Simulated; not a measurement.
A computed series for hypothetical zinc blende KBr: response to strain

Base system: KBr in the zinc blende structure (space group F-43m, No. 216; a = 7.311 Å; a hypothetical phase, not in the database extracts checked). Axes: x, y, z lie along the cube axes.

Strains are applied to the cell and any free atomic positions relax; under biaxial strain the out-of-plane vector relaxes too.

Method: plane-wave PAW DFT at the PBEsol level (unnamed code 420 eV), spin-orbit coupling left out.

Notes on the quantities. energy relative to the base: free energy F.

```tsv
case	energy relative to the base	band gap	space group	electron mass	gap character
base	0 meV/atom	4.33 eV	F-43m (No. 216)	0.49 mₑ (at Γ)	indirect, L → Γ
biaxial strain +1.88 %, plane normal [001], relaxed out of plane	+0.1 meV/atom	4.31 eV	I-4m2 (No. 119)	0.49 mₑ (at Γ)	indirect, N → Γ
isotropic strain −5.83 %	+58 meV/atom	4.58 eV	F-43m (No. 216)	0.45 mₑ (at Γ)	indirect, X → Γ
isotropic strain −0.70 %	+0.7 meV/atom	4.37 eV	F-43m (No. 216)	0.48 mₑ (at Γ)	indirect, U → Γ
isotropic strain −0.48 %	+0.3 meV/atom	4.36 eV	F-43m (No. 216)	0.49 mₑ (at Γ)	indirect, L → Γ
isotropic strain +5.53 %	+34 meV/atom	4.09 eV	F-43m (No. 216)	0.52 mₑ (at Γ)	indirect, L → Γ
uniaxial strain ε_xx = −4.52 %	+3.3 meV/atom	4.38 eV	I-4m2 (No. 119)	0.48 mₑ (at Γ)	indirect, N → Γ
uniaxial strain ε_zz = −1.28 %	+0.3 meV/atom	4.35 eV	I-4m2 (No. 119)	0.49 mₑ (at Γ)	indirect, N → Γ
tensor shear ε_xy = +3.45 %	+1.6 meV/atom	4.27 eV	Imm2 (No. 44)	0.49 mₑ (at Γ)	indirect, X → Γ
tensor shear ε_yz = −3.89 %	+2.1 meV/atom	4.26 eV	Imm2 (No. 44)	0.49 mₑ (at Γ)	indirect, X → Γ
```

Effective masses come from finite differences of ±0.01 Å⁻¹. Stability against distortions was not tested. Labels are those of the standard path for the cell's own space group.
